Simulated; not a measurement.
## By hand: formation energy of LiBC4 (Fd-3m) from the elements

Subject: the formation energy of LiBC4 (Fd-3m) from the elements. Reaction: B (R-3m) + 4 C (graphite) + Li (bcc) → LiBC4 (Fd-3m). The sign is products less reactants. The value is per atom of the solid.

LiBC4 (Fd-3m), 12 atoms in the cell; this is a structure built by hand that this text hasn't matched to a measured one. Conventional cell: a = b = c = 10.0394 Å, α = β = γ = 90.00°.

Method: PAW, neutral cells at 0 K with nuclei at rest, on structures from PBE+D3(BJ). The program runs with its default PAW set. Other levels take these structures. The lattices are those relaxed with PBE+D3(BJ), so at other levels the solids can be strained. A dispersion term (D3(BJ), or D4 for r2SCAN) was computed beside these levels and is taken off wherever the name lacks it.

Total energies of the cells in eV, at zero smearing width. They compare only within one column; the weights balance every element.

| cell | atoms | weight | r2SCAN |
|---|---|---|---|
| LiBC4 (Fd-3m) | 12 | +6 | -2728.33879 |
| B (R-3m) | 12 | −1 | -1878.62213 |
| C (graphite) | 4 | −12 | -1006.66207 |
| Li (bcc) | 1 | −12 | -205.11710 |

r2SCAN: 6 × (-2728.33879) − (-1878.62213) − 12 × (-1006.66207) − 12 × (-205.11710) = 49.939 eV; dividing by 72 atoms gives 0.69 eV/atom.

What follows from the r2SCAN value: A formula unit of LiBC4 has 6 atoms, so it forms with 0.6936 × 6 = 4.162 eV, or 401.6 kJ/mol at 96.485 kJ/mol per eV.
